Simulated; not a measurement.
## Band offsets of alloy layers against InP (zinc blende type)

Offsets in eV, alloy less pure layer; each alloy is one fixed pattern in a 16-atom cell, repeated, and so ordered; HSE06 edges stand on the PBE line-up. Materials are held in the type named, stable or not.

Methods: PBE (plane waves to 420 eV, PAW); HSE06 (plane waves to 420 eV, PAW). Geometries and values that name no level are of the first. Scalar-relativistic, without spin–orbit coupling; PBE gaps are too small against experiment. HSE06 ran on meshes of its own (5×5×4, 2×2×3); its edges and gaps are taken over the mesh and over extra points off it, mostly where PBE has its edges.

| alloy | plane | in-plane lattice | ΔEv PBE | ΔEc PBE | ΔEv HSE06 | ΔEc HSE06 | slope in the alloy (MV/cm × e) |
|---|---|---|---|---|---|---|---|
| Al0.5In0.5As | 001 | InP | +0.11 | +0.16 | +0.11 | +0.19 | – |
| Al0.625In0.375As | 001 | InP | +0.03 | +0.32 | +0.03 | +0.35 | – |
| Al0.875In0.125As | 001 | InP | +0.04 | ? | +0.05 | ? | – |

What belongs in the gaps?


- Al0.875In0.125As, ΔEc PBE: +0.65
- Al0.875In0.125As, ΔEc HSE06: +0.69
